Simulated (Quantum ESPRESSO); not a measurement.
Output of a Quantum ESPRESSO run (abridged):

```
     file Cd.pz-n-kjpaw_psl.1.0.0.UPF: wavefunction(s)  5S renormalized
     file Pt.pz-n-kjpaw_psl.1.0.0.UPF: wavefunction(s)  6S 5D renormalized
     Message from routine setup:
     using ibrav=0 with symmetry is DISCOURAGED, use correct ibrav instead
     G-vector sticks info
     --------------------
     sticks:   dense  smooth     PW     G-vecs:    dense   smooth      PW
     Sum        3929    1305    395               107997    20799    3507

     bravais-lattice index     =            0
     lattice parameter (alat)  =       9.9130  a.u.
     unit-cell volume          =     509.6343 (a.u.)^3
     number of atoms/cell      =            4
     number of atomic types    =            2
     number of electrons       =        46.00
     number of Kohn-Sham states=           28
     kinetic-energy cutoff     =      45.0000  Ry
     charge density cutoff     =     540.0000  Ry
     scf convergence threshold =      1.0E-11
     mixing beta               =       0.7000
     number of iterations used =            8  plain     mixing
     Exchange-correlation= SLA  PZ   NOGX NOGC
                           (   1   1   0   0   0   0   0)

     crystal axes: (cart. coord. in units of alat)
               a(1) = (  -0.397729   0.397729   0.826816 )
               a(2) = (   0.397729  -0.397729   0.826816 )
               a(3) = (   0.397729   0.397729  -0.826816 )

     reciprocal axes: (cart. coord. in units 2 pi/alat)
               b(1) = (  0.000000  1.257139  0.604730 )
               b(2) = (  1.257139  0.000000  0.604730 )
               b(3) = (  1.257139  1.257139  0.000000 )

     ./Cd.pz-n-kjpaw_psl.1.0.0.UPF
     Pseudo is Projector augmented-wave + core cor, Zval = 12.0
     Shape of augmentation charge: PSQ
     Using radial grid of 1239 points,  6 beta functions with:
     Q(r) pseudized with 0 coefficients

     ./Pt.pz-n-kjpaw_psl.1.0.0.UPF
     Pseudo is Projector augmented-wave + core cor, Zval = 10.0
     Shape of augmentation charge: PSQ
     Using radial grid of 1277 points,  6 beta functions with:
     Q(r) pseudized with 0 coefficients

     atomic species   valence    mass     pseudopotential
     Cd               12.00   112.41400     Cd( 1.00)
     Pt               10.00   195.08400     Pt( 1.00)

     16 Sym. Ops., with inversion, found

   Cartesian axes

     site n.     atom                  positions (alat units)
         1        Cd     tau(   1) = (   0.0000000   0.3977286   0.4134078  )
         2        Cd     tau(   2) = (   0.3977286   0.0000000   0.4134078  )
         3        Cd     tau(   3) = (   0.0000000   0.0000000   0.8268156  )
         4        Pt     tau(   4) = (   0.0000000   0.0000000   0.0000000  )

     number of k points=    18  Fermi-Dirac smearing, width (Ry)=  0.0073
                       cart. coord. in units 2pi/alat
        k(    1) = (   0.0000000   0.0000000   0.0000000), wk =   0.0160000
        k(    2) = (   0.2514277   0.2514277   0.0000000), wk =   0.0640000
        k(    3) = (   0.5028555   0.5028555   0.0000000), wk =   0.0640000
   [... 15 lines left out ...]

     Dense  grid:   107997 G-vectors     FFT dimensions: (  75,  75,  75)

     Smooth grid:    20799 G-vectors     FFT dimensions: (  45,  45,  45)

     Initial potential from superposition of free atoms

     starting charge      45.9896, renormalised to      46.0000

     Self-consistent Calculation

     iteration #  1     ecut=    45.00 Ry     beta= 0.70
     Davidson diagonalization with overlap
     ethr =  1.00E-02,  avg # of iterations =  2.6

     Threshold (ethr) on eigenvalues was too large:
     Diagonalizing with lowered threshold

     Davidson diagonalization with overlap
     ethr =  3.42E-04,  avg # of iterations =  3.2

     total energy              =   -1841.87663178 Ry
     estimated scf accuracy    <       0.18044704 Ry

     iteration #  2     ecut=    45.00 Ry     beta= 0.70
     Davidson diagonalization with overlap
     ethr =  3.92E-04,  avg # of iterations =  5.2

     total energy              =   -1841.91087834 Ry
     estimated scf accuracy    <       0.61772508 Ry

     iteration #  3     ecut=    45.00 Ry     beta= 0.70
     Davidson diagonalization with overlap
     ethr =  3.92E-04,  avg # of iterations =  2.6

     total energy              =   -1841.98876308 Ry
     estimated scf accuracy    <       0.01305195 Ry

   [... 11 blocks of this kind left out ...]

     iteration # 15     ecut=    45.00 Ry     beta= 0.70
     Davidson diagonalization with overlap
     ethr =  2.69E-13,  avg # of iterations =  4.0

     total energy              =   -1841.99716478 Ry
     estimated scf accuracy    <          2.0E-11 Ry

     iteration # 16     ecut=    45.00 Ry     beta= 0.70
     Davidson diagonalization with overlap
     ethr =  1.00E-13,  avg # of iterations =  2.4

     End of self-consistent calculation

          k = 0.0000 0.0000 0.0000 (  2597 PWs)   bands (ev):

     3.2764   3.3807   3.5379   3.7281   3.9791   3.9791   4.0075   4.0075
     4.1731   4.3792   4.5667   4.7141   4.8259   4.8259   4.8571   5.2571
    10.0705  10.1525  10.2265  10.2265  11.0465  12.3680  15.9914  16.3406
    16.5963  16.5963  16.7988  16.7989

          k = 0.2514 0.2514 0.0000 (  2610 PWs)   bands (ev):

     3.4210   3.6966   3.7388   3.8104   3.9492   4.0325   4.0724   4.2503
     4.4104   4.5274   4.5372   4.6081   4.6665   4.7091   4.7912   5.0946
     9.7389   9.8926  10.1012  10.2341  10.3546  13.7973  14.2811  14.3975
    14.5584  14.6951  16.0168  17.9209

   [... 16 blocks of this kind left out ...]

     the Fermi energy is    13.0158 ev

!    total energy              =   -1841.99716478 Ry
     estimated scf accuracy    <          6.6E-12 Ry
     smearing contrib. (-TS)   =      -0.00226576 Ry
     internal energy E=F+TS    =   -1841.99489901 Ry

     The total energy is F=E-TS. E is the sum of the following terms:
     one-electron contribution =     -17.82574459 Ry
     hartree contribution      =      63.71201464 Ry
     xc contribution           =     -91.40474220 Ry
     ewald contribution        =    -304.49165339 Ry
     one-center paw contrib.   =   -1491.98477348 Ry

     convergence has been achieved in  16 iterations

     Forces acting on atoms (cartesian axes, Ry/au):

     atom    1 type  1   force =     0.00000000    0.00000000   -0.00000000
   [... zero for the other atoms too ...]

     Total force =     0.000000     Total SCF correction =     0.000000

          total   stress  (Ry/bohr**3)                   (kbar)     P=     -100.05
  -0.00071354   0.00000000   0.00000000         -104.97        0.00        0.00
   0.00000000  -0.00071354   0.00000000            0.00     -104.97        0.00
   0.00000000   0.00000000  -0.00061333            0.00        0.00      -90.22

   JOB DONE.
```

Q: Write an input that gives this output.

A: Other spellings and defaults could give the same log, and not every line can be read from it. The input that was run (DFT, LDA (PZ), plane waves, PSlibrary PAW (LDA) pseudopotentials):

```fortran
&CONTROL
 calculation = 'scf'
 prefix = 'Cd3Pt'
 outdir = './work'
 pseudo_dir = './'
 tprnfor = .true.
 tstress = .true.
/
&SYSTEM
 ibrav = 0
 nat = 4
 ntyp = 2
 ecutwfc = 45
 ecutrho = 540
 occupations = 'smearing'
 smearing = 'fermi-dirac'
 degauss = 0.0073499
/
&ELECTRONS
 conv_thr = 1.0e-11
 mixing_beta = 0.7
/
ATOMIC_SPECIES
Cd   112.4140  Cd.pz-n-kjpaw_psl.1.0.0.UPF
Pt   195.0840  Pt.pz-n-kjpaw_psl.1.0.0.UPF
ATOMIC_POSITIONS {alat}
Cd    0.000000000    0.397728574    0.413407778
Cd    0.397728574    0.000000000    0.413407778
Cd    0.000000000    0.000000000    0.826815556
Pt    0.000000000    0.000000000    0.000000000
K_POINTS {automatic}
5 5 5  0 0 0
CELL_PARAMETERS {angstrom}
  -2.086380000     2.086380000     4.337258000
   2.086380000    -2.086380000     4.337258000
   2.086380000     2.086380000    -4.337258000
```

The starting cell comes from a database of computed structures (which also holds hypothetical and non-ambient phases and stackings), without a prior relaxation at this level. Its lattice was rescaled by up to half a per cent. Spin polarisation is off. With a pressure of about -10 GPa the cell is away from its equilibrium volume at this level.
